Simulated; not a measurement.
C on the 1x1 (100) surface of rock-salt TiN (cut with top plane N + Ti), one in a 3x3 cell, started at the site 'top N'

Host crystal: rock-salt TiN, a metal or without a clear band gap (PBE).

Calculation: PBE (plane waves to 420 eV, PAW).

Model: 73-atom slab, 6.5 Å thick at the start under the adsorbate (thin: gaps and levels are the slab's own), 4x4x1 mesh, Fermi-Dirac 0.1 eV, dipole correction, 36 atoms held, the rest relaxed; start symmetry kept, larger cells not searched; spin-polarised, no spin-orbit, no U, no dispersion correction. The starting moment vanished. At the end it is bonded to N + 4 Ti. In PBE it is, or lies within 0.03 eV of, the lowest of the starts that converged.

* **energy of the end state, in which the adsorbate paired with a surface N atom, against an atom of graphite**: 2.26 eV
* **work function of the top face**: 3.54 eV
* **change of the work function**: 0.71 eV
* **change of the step from the bottom to the top vacuum level, against the clean slab**: 0.69 eV
* **energy released by relaxation**: 1.19 eV
* **height of the binding atom over the mean of the host atoms within 0.3 Å of the top one**: 1.177 Å
* **magnetic moment of the cell**: 0.00 μB
* **largest move of a host atom**: 0.23 Å
* **cost**: roughly 2.4 core-hours

A negative adsorption energy means that the adsorbate is more stable on the surface than in its reference.
